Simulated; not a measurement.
Input and output of a self-consistent single point for YSF (P4/nmm, 6 atoms in the cell) (unnamed code).

Computed with PBEsol, default PAW files made with PBE (plane waves; the unnamed code).

The change in words: from a (001) slab of YSF with vacuum, cut from the bulk and not relaxed (the reference), to the bulk crystal; kpoints.mp_grid.grid: 6 6 1 → 12 12 7. Reference geometry:
```xyz
6
Lattice="3.7919 0.0000 0.0000 0.0000 3.7919 0.0000 0.0000 0.0000 18.8634" Properties=species:S:1:pos:R:3 pbc="T T T"
Y      0.0000     1.8959    10.9907
Y      1.8959     0.0000     7.8727
S      0.0000     1.8959     7.0000
S      1.8959     0.0000    11.8634
F      0.0000     0.0000     9.4317
F      1.8959     1.8959     9.4317
```

Reference input (self-consistent single point, DFT, PBEsol, plane waves, default PAW files made with PBE): basis.ecutwfc = 30.9 Ry; kpoints.mp_grid.grid = 6 6 1; hamiltonian.xc = pbesol; hamiltonian.pseudopotentials = {kind: paw} (the program's default PAW files); scf.occupations.method = fermi_dirac; scf.occupations.width = 0.0037 Ry. This run's input differs from it in these lines:

Unnamed-code input:
```diff
@@ -4,10 +4,10 @@
     - [0.00000000, 3.79185500, 0.00000000]
-    - [0.00000000, 0.00000000, 18.86339400]
+    - [0.00000000, 0.00000000, 6.86080300]
   atoms:
-    - { symbol: Y, position_ang: [0.00000000, 1.89592750, 10.99069992] }
-    - { symbol: Y, position_ang: [1.89592750, 0.00000000, 7.87269408] }
-    - { symbol: S, position_ang: [0.00000000, 1.89592750, 6.99999802] }
-    - { symbol: S, position_ang: [1.89592750, 0.00000000, 11.86339598] }
-    - { symbol: F, position_ang: [0.00000000, 0.00000000, 9.43169700] }
-    - { symbol: F, position_ang: [1.89592750, 1.89592750, 9.43169700] }
+    - { symbol: Y, position_ang: [0.00000000, 1.89592750, 1.55898027] }
+    - { symbol: Y, position_ang: [1.89592750, 0.00000000, 5.30182273] }
+    - { symbol: S, position_ang: [0.00000000, 1.89592750, 4.42912859] }
+    - { symbol: S, position_ang: [1.89592750, 0.00000000, 2.43167441] }
+    - { symbol: F, position_ang: [0.00000000, 0.00000000, 0.00000000] }
+    - { symbol: F, position_ang: [1.89592750, 1.89592750, 0.00000000] }
 basis:
@@ -15,3 +15,3 @@
 kpoints:
-  mp_grid: { grid: [6, 6, 1] }
+  mp_grid: { grid: [12, 12, 7] }
 hamiltonian:
```

Output (repeated stretches shortened):

```
SCF iter   1: F=—  HF=-10973.677143 eV  |F-HF|=—  |Δ(HF+E_count)|=         —  Δρ=1.19e-2  dr2=1.17e-1  ethr=1.77e-3  ⟨swp⟩=6.0  Hψ=14505  notcnv=0  defer=1
all-band conjugate gradients solve this SCF's bands
preconditioner: auto → Resta (q_TF=auto, 2.420 Å⁻¹)
SCF iter   2: F=—  HF=-10973.647150 eV  |F-HF|=—  |Δ(HF+E_count)|=   3.00e-2  Δρ=3.34e-3  dr2=7.18e-3  ethr=2.43e-4  ⟨swp⟩=2.0  Hψ=7169  notcnv=0  defer=187
   [... lines left out ...]
SCF iter   4: F=—  HF=-10973.646412 eV  |F-HF|=—  |Δ(HF+E_count)|=   1.49e-4  Δρ=6.37e-4  dr2=4.27e-4  ethr=2.56e-6  ⟨swp⟩=1.0  Hψ=3173  notcnv=0  defer=187
SCF iter   5: F=—  HF=-10973.646438 eV  |F-HF|=—  |Δ(HF+E_count)|=   2.64e-5  Δρ=1.52e-4  dr2=2.53e-5  ethr=8.89e-7  ⟨swp⟩=2.0  Hψ=4701  notcnv=0  defer=187
SCF iter   6: F=—  HF=-10973.646446 eV  |F-HF|=—  |Δ(HF+E_count)|=   7.70e-6  Δρ=1.91e-5  dr2=5.50e-7  ethr=5.28e-8  ⟨swp⟩=2.0  Hψ=4741  notcnv=0  defer=187
SCF iter   7: F=-10973.646446 eV  HF=-10973.646446 eV  |F-HF|=4.46e-9  |Δ(HF+E_count)|=   2.54e-7  Δρ=3.11e-6  dr2=9.60e-9  ethr=2.08e-10  ⟨swp⟩=8.7  Hψ=14992  notcnv=0
SCF 1 converged in 7 iterations: F = -10973.646446 eV  dr2 = 9.60e-9
Free energy (F): -10973.646446 eV
Internal energy: -10973.646446 eV  (E = F + TS)
E sigma→0 (E₀):  -10973.646446 eV
Entropy (-TS):   -0.000000 eV (-0.000 meV/atom)
Fermi energy:    9.973708 eV
--- Forces (eV/Å), atoms counted from 1 ---
  atom   1  Y     -0.00000000     0.00000000    -0.01999040
  atom   2  Y      0.00000000     0.00000000     0.01999040
  atom   3  S      0.00000000     0.00000000    -0.09178335
  atom   4  S     -0.00000000     0.00000000     0.09178335
  atom   5  F     -0.00000000     0.00000000    -0.00000000
  atom   6  F      0.00000000     0.00000000     0.00000000
--- Stress (GPa, compression-positive) ---
       -4.509587       0.000000      -0.000000
        0.000000      -4.509587      -0.000000
       -0.000000      -0.000000      -4.331998
  P = ⅓ Tr σ = -4.4504 GPa (-44.504 kbar)
  The stress holds the Pulay correction. Without it, at fixed plane waves, as pw.x and ABINIT print it: P = -4.7101 GPa
```

The run converged in 7 iterations. Against the reference run of the slab the free energy goes down by 191 meV/atom, the largest force goes from 0.661 to 0.092 eV/Å and the gap on the mesh goes from 1.795 to 1.251 eV.

The starting cell comes from a database of computed structures (which also holds hypothetical and non-ambient phases and stackings), without a prior relaxation at this level. Its lattice was rescaled by up to half a per cent. With a pressure of about -4 GPa the cell is away from its equilibrium volume at this level. The unnamed code's pressure includes its estimate of the finite-basis (Pulay) stress.
